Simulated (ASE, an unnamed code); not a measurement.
One thermal frame of composition Li3Al, cell Li48Al16, brought to this temperature after a much hotter stage [in the CHGNet run: it was liquid; mean temperature 930 K (target 860 K); density 0.96 g/cm³, volume +9 % from the start cell's], 860 K, computed in the unnamed code (plane waves, PAW) at several levels on the same positions and k-sampling (one point, (1/4, 1/4, 1/4)); no spin polarisation or spin-orbit coupling.

The frame comes from MD with CHGNet (ASE). The base level is PBE (cutoff 420 eV), whose static pressure on this k-sampling is -0.5 GPa. On the run's last frame a denser k-mesh moved the forces by 0.042 eV/Å rms, the static pressure by -0.01 GPa and the free energy by -2 meV/atom, which is about how far such values are converged. That check is the base level's. Differences between levels on one k-sampling err less than the absolute values. Cutoffs of the other levels: 500 eV for r2SCAN, the files' default (420 eV for most) otherwise. Volume per atom 20.65 Å³.

```
level   static pressure less the base's (GPa)  rms force change from the base (eV/Å)                            cost
------  -------------------------------------  -------------------------------------  ------------------------------
PBE                                         0                                      0                          (base)
r2SCAN                                   +0.1                                   0.03  around 70 core-seconds (rough)
```

The unnamed code is an electronic-structure program.
